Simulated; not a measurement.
Cell and atoms of liquid or glassy (it is in mid-quench) Zr$_{20}$O$_{43}$Al$_{2}$: The frame is taken from the quench, at a set temperature of 2392 K (mean kinetic temperature of the ramp that ends there 2663 K), run with the CHGNet potential and a short-range wall. O atoms were pushed apart under 1.9 Å during the dynamics, to hinder bonds among them. The volume is set by the preparation, not predicted. It is a model cell: composition and starting density were chosen by hand, and all elements were melted together. The stretch lasted under a few ps.

```yaml
crystal:
  lattice:
    - [9.38895, 0.00000, 0.00000]
    - [0.00000, 9.38895, 0.00000]
    - [0.00000, 0.00000, 9.38895]
  atoms:
    - { symbol: Zr, position: [0.02697, 0.65098, 0.74189] }
    - { symbol: Zr, position: [0.75254, 0.50293, 0.44607] }
    - { symbol: Zr, position: [0.08260, 0.30272, 0.48019] }
    - { symbol: Zr, position: [0.05620, 0.71235, 0.37586] }
    - { symbol: Zr, position: [0.79133, 0.10838, 0.50538] }
    - { symbol: Zr, position: [0.49880, 0.45361, 0.18056] }
    - { symbol: Zr, position: [0.48666, 0.84342, 0.25253] }
    - { symbol: Zr, position: [0.35179, 0.60797, 0.54180] }
    - { symbol: Zr, position: [0.58375, 0.03106, 0.87261] }
    - { symbol: Zr, position: [0.91644, 0.26524, 0.82699] }
    - { symbol: Zr, position: [0.91861, 0.85734, 0.04886] }
    - { symbol: Zr, position: [0.14054, 0.01886, 0.69668] }
    - { symbol: Zr, position: [0.65156, 0.66472, 0.98661] }
    - { symbol: Zr, position: [0.45982, 0.22010, 0.40074] }
    - { symbol: Zr, position: [0.05120, 0.45957, 0.10965] }
    - { symbol: Zr, position: [0.33090, 0.67850, 0.92410] }
    - { symbol: Zr, position: [0.25844, 0.12847, 0.05607] }
    - { symbol: Zr, position: [0.70555, 0.77762, 0.63740] }
    - { symbol: Zr, position: [0.25798, 0.35317, 0.78892] }
    - { symbol: Zr, position: [0.09196, 0.03213, 0.30588] }
    - { symbol: O, position: [0.07043, 0.98806, 0.06919] }
    - { symbol: O, position: [0.44381, 0.70172, 0.11549] }
    - { symbol: O, position: [0.80822, 0.86976, 0.48923] }
    - { symbol: O, position: [0.61561, 0.24615, 0.55512] }
    - { symbol: O, position: [0.39052, 0.23766, 0.87968] }
    - { symbol: O, position: [0.48408, 0.25376, 0.14601] }
    - { symbol: O, position: [0.65793, 0.52345, 0.62529] }
    - { symbol: O, position: [0.67286, 0.56174, 0.21499] }
    - { symbol: O, position: [0.13964, 0.54345, 0.49096] }
    - { symbol: O, position: [0.97467, 0.01717, 0.82761] }
    - { symbol: O, position: [0.26682, 0.90258, 0.56164] }
    - { symbol: O, position: [0.40879, 0.41673, 0.67727] }
    - { symbol: O, position: [0.53011, 0.72557, 0.49779] }
    - { symbol: O, position: [0.08411, 0.81185, 0.60801] }
    - { symbol: O, position: [0.36065, 0.97287, 0.92181] }
    - { symbol: O, position: [0.28130, 0.75871, 0.34647] }
    - { symbol: O, position: [0.82009, 0.68051, 0.87199] }
    - { symbol: O, position: [0.50004, 0.76173, 0.82088] }
    - { symbol: O, position: [0.99674, 0.67309, 0.14938] }
    - { symbol: O, position: [0.25360, 0.59489, 0.74243] }
    - { symbol: O, position: [0.99896, 0.46184, 0.85218] }
    - { symbol: O, position: [0.65639, 0.33360, 0.33837] }
    - { symbol: O, position: [0.85507, 0.40424, 0.04508] }
    - { symbol: O, position: [0.95004, 0.85758, 0.27867] }
    - { symbol: O, position: [0.20101, 0.24290, 0.30411] }
    - { symbol: O, position: [0.55127, 0.02520, 0.38583] }
    - { symbol: O, position: [0.70121, 0.25013, 0.83923] }
    - { symbol: O, position: [0.53336, 0.47074, 0.94123] }
    - { symbol: O, position: [0.09888, 0.76265, 0.90260] }
    - { symbol: O, position: [0.86135, 0.33485, 0.56399] }
    - { symbol: O, position: [0.27075, 0.51020, 0.04766] }
    - { symbol: O, position: [0.11863, 0.23210, 0.97023] }
    - { symbol: O, position: [0.70278, 0.98533, 0.69676] }
    - { symbol: O, position: [0.87070, 0.14128, 0.28323] }
    - { symbol: O, position: [0.67060, 0.82201, 0.13998] }
    - { symbol: O, position: [0.29782, 0.20871, 0.57439] }
    - { symbol: O, position: [0.87627, 0.64285, 0.54502] }
    - { symbol: O, position: [0.72971, 0.97486, 0.98717] }
    - { symbol: O, position: [0.01935, 0.09229, 0.52317] }
    - { symbol: O, position: [0.07434, 0.25803, 0.69298] }
    - { symbol: O, position: [0.42035, 0.46831, 0.38448] }
    - { symbol: O, position: [0.93605, 0.41287, 0.33072] }
    - { symbol: O, position: [0.31975, 0.00711, 0.22512] }
    - { symbol: Al, position: [0.58273, 0.36810, 0.76114] }
    - { symbol: Al, position: [0.79149, 0.30521, 0.21589] }
```

Method: PBE, scalar-relativistic without spin-orbit coupling (plane waves to 420 eV, PAW). Sampling: the zone centre alone; Fermi-Dirac width 0.1 eV; no spin polarisation.

What static pressure (without the ions' kinetic part) does the frame have on this sampling and cutoff?

0.21 GPa

Predict the force on each atom.


```json
[
 {"atom": "Zr1", "Fx": "-0.06", "Fy": "0.64", "Fz": "-0.86"},
 {"atom": "Zr2", "Fx": "-1.01", "Fy": "-0.60", "Fz": "0.75"},
 {"atom": "Zr3", "Fx": "0.37", "Fy": "2.36", "Fz": "-0.03"},
 {"atom": "Zr4", "Fx": "1.73", "Fy": "-0.32", "Fz": "1.70"},
 {"atom": "Zr5", "Fx": "-3.62", "Fy": "-1.53", "Fz": "-0.63"},
 {"atom": "Zr6", "Fx": "-2.11", "Fy": "1.03", "Fz": "-0.55"},
 {"atom": "Zr7", "Fx": "-0.55", "Fy": "2.69", "Fz": "4.95"},
 {"atom": "Zr8", "Fx": "1.47", "Fy": "0.82", "Fz": "-1.98"},
 {"atom": "Zr9", "Fx": "-1.49", "Fy": "1.65", "Fz": "-1.63"},
 {"atom": "Zr10", "Fx": "-0.85", "Fy": "-0.92", "Fz": "2.23"},
 {"atom": "Zr11", "Fx": "0.37", "Fy": "0.32", "Fz": "-0.71"},
 {"atom": "Zr12", "Fx": "1.91", "Fy": "-1.42", "Fz": "-1.97"},
 {"atom": "Zr13", "Fx": "-1.46", "Fy": "-0.35", "Fz": "1.66"},
 {"atom": "Zr14", "Fx": "0.25", "Fy": "-2.16", "Fz": "1.95"},
 {"atom": "Zr15", "Fx": "-0.31", "Fy": "1.45", "Fz": "-0.52"},
 {"atom": "Zr16", "Fx": "-1.77", "Fy": "2.79", "Fz": "0.92"},
 {"atom": "Zr17", "Fx": "6.26", "Fy": "-2.76", "Fz": "-0.11"},
 {"atom": "Zr18", "Fx": "-1.20", "Fy": "-0.81", "Fz": "-2.05"},
 {"atom": "Zr19", "Fx": "-1.92", "Fy": "0.11", "Fz": "-0.01"},
 {"atom": "Zr20", "Fx": "0.41", "Fy": "-1.49", "Fz": "-0.78"},
 {"atom": "O21", "Fx": "1.59", "Fy": "1.75", "Fz": "2.72"},
 {"atom": "O22", "Fx": "-0.87", "Fy": "-2.23", "Fz": "-2.62"},
 {"atom": "O23", "Fx": "-0.86", "Fy": "2.70", "Fz": "0.11"},
 {"atom": "O24", "Fx": "-1.07", "Fy": "-1.38", "Fz": "1.92"},
 {"atom": "O25", "Fx": "1.15", "Fy": "-1.82", "Fz": "0.77"},
 {"atom": "O26", "Fx": "-1.04", "Fy": "-1.55", "Fz": "0.82"},
 {"atom": "O27", "Fx": "-0.91", "Fy": "-0.55", "Fz": "2.87"},
 {"atom": "O28", "Fx": "1.11", "Fy": "0.29", "Fz": "-0.53"},
 {"atom": "O29", "Fx": "0.30", "Fy": "-2.02", "Fz": "0.73"},
 {"atom": "O30", "Fx": "-0.59", "Fy": "1.36", "Fz": "-0.69"},
 {"atom": "O31", "Fx": "1.65", "Fy": "1.88", "Fz": "1.25"},
 {"atom": "O32", "Fx": "3.16", "Fy": "1.49", "Fz": "-1.29"},
 {"atom": "O33", "Fx": "0.72", "Fy": "0.84", "Fz": "-0.61"},
 {"atom": "O34", "Fx": "-2.79", "Fy": "-1.01", "Fz": "0.39"},
 {"atom": "O35", "Fx": "-0.41", "Fy": "0.21", "Fz": "0.58"},
 {"atom": "O36", "Fx": "-2.13", "Fy": "-1.70", "Fz": "-0.04"},
 {"atom": "O37", "Fx": "0.81", "Fy": "1.65", "Fz": "-1.36"},
 {"atom": "O38", "Fx": "2.72", "Fy": "-0.49", "Fz": "0.70"},
 {"atom": "O39", "Fx": "1.14", "Fy": "-4.65", "Fz": "-0.48"},
 {"atom": "O40", "Fx": "-1.37", "Fy": "0.03", "Fz": "0.51"},
 {"atom": "O41", "Fx": "1.93", "Fy": "0.24", "Fz": "-0.08"},
 {"atom": "O42", "Fx": "-0.24", "Fy": "-0.89", "Fz": "-2.46"},
 {"atom": "O43", "Fx": "-0.50", "Fy": "-2.80", "Fz": "1.95"},
 {"atom": "O44", "Fx": "0.31", "Fy": "3.56", "Fz": "-0.04"},
 {"atom": "O45", "Fx": "-1.34", "Fy": "-0.13", "Fz": "-1.13"},
 {"atom": "O46", "Fx": "0.68", "Fy": "0.86", "Fz": "-0.55"},
 {"atom": "O47", "Fx": "-0.14", "Fy": "-1.11", "Fz": "0.16"},
 {"atom": "O48", "Fx": "1.19", "Fy": "2.08", "Fz": "-0.30"},
 {"atom": "O49", "Fx": "0.96", "Fy": "-0.19", "Fz": "0.53"},
 {"atom": "O50", "Fx": "1.32", "Fy": "-1.80", "Fz": "0.65"},
 {"atom": "O51", "Fx": "-1.91", "Fy": "-1.42", "Fz": "-0.09"},
 {"atom": "O52", "Fx": "-3.78", "Fy": "4.00", "Fz": "-1.29"},
 {"atom": "O53", "Fx": "-1.23", "Fy": "0.69", "Fz": "0.72"},
 {"atom": "O54", "Fx": "0.47", "Fy": "0.22", "Fz": "0.32"},
 {"atom": "O55", "Fx": "0.36", "Fy": "-1.60", "Fz": "0.92"},
 {"atom": "O56", "Fx": "-1.40", "Fy": "0.11", "Fz": "-0.68"},
 {"atom": "O57", "Fx": "1.71", "Fy": "-0.37", "Fz": "0.39"},
 {"atom": "O58", "Fx": "1.26", "Fy": "1.33", "Fz": "-0.82"},
 {"atom": "O59", "Fx": "-0.54", "Fy": "-0.98", "Fz": "-2.42"},
 {"atom": "O60", "Fx": "2.07", "Fy": "0.06", "Fz": "1.02"},
 {"atom": "O61", "Fx": "-0.58", "Fy": "-0.40", "Fz": "-0.24"},
 {"atom": "O62", "Fx": "0.88", "Fy": "0.68", "Fz": "-2.76"},
 {"atom": "O63", "Fx": "-0.85", "Fy": "-0.41", "Fz": "0.68"},
 {"atom": "Al64", "Fx": "-1.38", "Fy": "1.91", "Fz": "-2.13"},
 {"atom": "Al65", "Fx": "2.02", "Fy": "0.04", "Fz": "-0.46"}
]
```
(forces in eV/Å)
